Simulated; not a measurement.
# TlBr, response to strain

The parent structure is TlBr in the CsCl type structure (space group Pm-3m, No. 221).

```yaml
crystal:
  lattice:
    - [3.91453, 0.00000, 0.00000]
    - [0.00000, 3.91453, 0.00000]
    - [0.00000, 0.00000, 3.91453]
  atoms:
    - { symbol: Tl, position: [0.00000, 0.00000, 0.00000] }
    - { symbol: Br, position: [0.50000, 0.50000, 0.50000] }
```

Strains are applied to the cell and any free atomic positions relax.

All numbers come from an electronic-structure code, PBEsol, PAW, cutoff 420 eV, without spin-orbit coupling.

Notes on the quantities. energy relative to the base: free energy F.

```csv
isotropic strain (%),energy relative to the base (meV/atom)
-3,23.2
-2,9.8
-1,?
0,0.0
0.5,0.6
1,2.2
2,8.4
2.5,12.9
3,18.1
```

Question: Fit ΔE = Aε² + Bε³ (ε in %) to the rows shown and predict the withheld row.

Answer: Least squares on the printed values gives A = 2.29 and B = -0.094 meV/atom (largest residual 0.1 meV/atom); this predicts 2.4 meV/atom, and the run gives 2.3 meV/atom, in agreement.

Whether these cells are dynamically stable was not tested.
